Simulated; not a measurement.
Subject: the reaction energy. Reaction: 1/2 Au (fcc) + 1/2 Cu (fcc) → 1/2 CuAu (P4/mmm). The sign is products less reactants.

CuAu (P4/mmm), 32 atoms in the cell, a perfect crystal on its own relaxed lattice, as Au and Cu are on theirs; spin state with PBE: run without spin. Conventional cell: a = b = 2.869 Å, c = 3.645 Å, α = β = γ = 90.00°.

The program with PAW potentials; structures come from PBE relaxations, nuclei static, no net charge. The program runs with its default PAW set. Other levels take these structures. The lattices are those relaxed with PBE, so at other levels the solids can be strained, which adds to the spread. A dispersion term (D3(BJ), or D4 for r2SCAN) was computed beside these levels and is taken off wherever the name lacks it. The runs are scalar-relativistic, without spin-orbit coupling.

Levels: PBE, PBE+D3(BJ), PBEsol, RPBE, r2SCAN, r2SCAN+D4.

At which levels does the right-hand side lie lower?

at all six: PBE (-0.05), PBE+D3(BJ) (-0.04), PBEsol (-0.05), RPBE (-0.05), r2SCAN (-0.05), r2SCAN+D4 (-0.05) (values in eV for the reaction as written, which is per atom of the alloy). The levels span only 0.01 eV, too little to tell them apart.
